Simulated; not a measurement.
Electronic density of states of amorphous carbon (C96), density 2.06 g/cm³, on a 2×2×2 Γ-centred mesh with a Gaussian width of 0.1 eV; energies count from the Fermi level. Cell and mesh are small, so fine structure isn't converged. Level of theory: PBE-D3(BJ), scalar-relativistic without spin-orbit coupling (plane waves to 420 eV, PAW). Sampling: a 2×2×2 Γ-centred mesh; Fermi-Dirac width 0.01 eV; collinear spin, started from moments on atoms (at the end a net moment of 0.8 μB). In the spin-polarised cell the level spacing at the Fermi energy can part levels of unlike spin. The levels at the Fermi energy are partly filled. A closed spacing in one fast-quenched cell at PBE doesn't show the material to be a metal.

Preparation: random packing, a CHGNet melt and quench, and a DFT relaxation. The hot cell started wider than the set density and was brought back towards it in steps. It is the lowest in DFT energy of 2 quenches. It is a model cell: composition and starting density were chosen by hand, and all elements were melted together. The geometry includes D3(BJ) dispersion. A short ab initio anneal came between quench and relaxation. Its density started from a set value of 2.08 and ended at 2.06 g/cm³. Cooling (nominally 820 K/ps over its main leg) ran many orders faster than in experiment, which tends to leave more defects and strain. Values belong to this one cell and scatter from quench to quench. The volume was free in the relaxation, at fixed shape. Stress components on the final sampling reach 4.0 GPa. On a 2×2×2 Γ-centred mesh force components of up to 0.31 eV/Å stay, since the relaxation ran on one k-point at (1/4, 1/4, 1/4).

(E - EF (eV), states/(eV atom)): (-12.00, 0.09); (-11.90, 0.16); (-11.80, 0.18); (-11.70, 0.18); (-11.60, 0.18); (-11.50, 0.18); (-11.40, 0.16); (-11.30, 0.14); (-11.20, 0.15); (-11.10, 0.19); (-11.00, 0.19); (-10.90, 0.19); (-10.80, 0.18); (-10.70, 0.13); (-10.60, 0.17); (-10.50, 0.20); (-10.40, 0.18); (-10.30, 0.20); (-10.20, 0.17); (-10.10, 0.14); (-10.00, 0.19); (-9.90, 0.18); (-9.80, 0.18); (-9.70, 0.21); (-9.60, 0.23); (-9.50, 0.21); (-9.40, 0.22); (-9.30, 0.23); (-9.20, 0.22); (-9.10, 0.25); (-9.00, 0.27); (-8.90, 0.27); (-8.80, 0.22); (-8.70, 0.21); (-8.60, 0.25); (-8.50, 0.27); (-8.40, 0.29); (-8.30, 0.28); (-8.20, 0.27); (-8.10, 0.28); (-8.00, 0.30); (-7.90, 0.31); (-7.80, 0.28); (-7.70, 0.26); (-7.60, 0.27); (-7.50, 0.28); (-7.40, 0.26); (-7.30, 0.28); (-7.20, 0.31); (-7.10, 0.34); (-7.00, 0.31); (-6.90, 0.31); (-6.80, 0.33); (-6.70, 0.36); (-6.60, 0.36); (-6.50, 0.37); (-6.40, 0.36); (-6.30, 0.35); (-6.20, 0.35); (-6.10, 0.34); (-6.00, 0.32); (-5.90, 0.29); (-5.80, 0.27); (-5.70, 0.30); (-5.60, 0.32); (-5.50, 0.32); (-5.40, 0.34); (-5.30, 0.34); (-5.20, 0.31); (-5.10, 0.32); (-5.00, 0.29); (-4.90, 0.29); (-4.80, 0.30); (-4.70, 0.29); (-4.60, 0.25); (-4.50, 0.28); (-4.40, 0.29); (-4.30, 0.26); (-4.20, 0.26); (-4.10, 0.29); (-4.00, 0.28); (-3.90, 0.26); (-3.80, 0.25); (-3.70, 0.22); (-3.60, 0.21); (-3.50, 0.20); (-3.40, 0.23); (-3.30, 0.23); (-3.20, 0.18); (-3.10, 0.16); (-3.00, 0.16); (-2.90, 0.20); (-2.80, 0.23); (-2.70, 0.24); (-2.60, 0.24); (-2.50, 0.24); (-2.40, 0.22); (-2.30, 0.20); (-2.20, 0.23); (-2.10, 0.23); (-2.00, 0.25); (-1.90, 0.22); (-1.80, 0.18); (-1.70, 0.19); (-1.60, 0.20); (-1.50, 0.16); (-1.40, 0.17); (-1.30, 0.17); (-1.20, 0.17); (-1.10, 0.17); (-1.00, 0.18); (-0.90, 0.20); (-0.80, 0.16); (-0.70, 0.16); (-0.60, 0.20); (-0.50, 0.19); (-0.40, 0.14); (-0.30, 0.15); (-0.20, 0.17); (-0.10, 0.17); (0.00, 0.15); (0.10, 0.17); (0.20, 0.13); (0.30, 0.11); (0.40, 0.12); (0.50, 0.16); (0.60, 0.17); (0.70, 0.19); (0.80, 0.20); (0.90, 0.15); (1.00, 0.11); (1.10, 0.15); (1.20, 0.18); (1.30, 0.18); (1.40, 0.18); (1.50, 0.20); (1.60, 0.23); (1.70, 0.20); (1.80, 0.17); (1.90, 0.14); (2.00, 0.12); (2.10, 0.13); (2.20, 0.14); (2.30, 0.18); (2.40, 0.21); (2.50, 0.18); (2.60, 0.12); (2.70, 0.11); (2.80, 0.13); (2.90, 0.15); (3.00, 0.16); (3.10, 0.18); (3.20, 0.18); (3.30, 0.16); (3.40, 0.13); (3.50, 0.12); (3.60, 0.13); (3.70, 0.19); (3.80, 0.20); (3.90, 0.17); (4.00, 0.19)
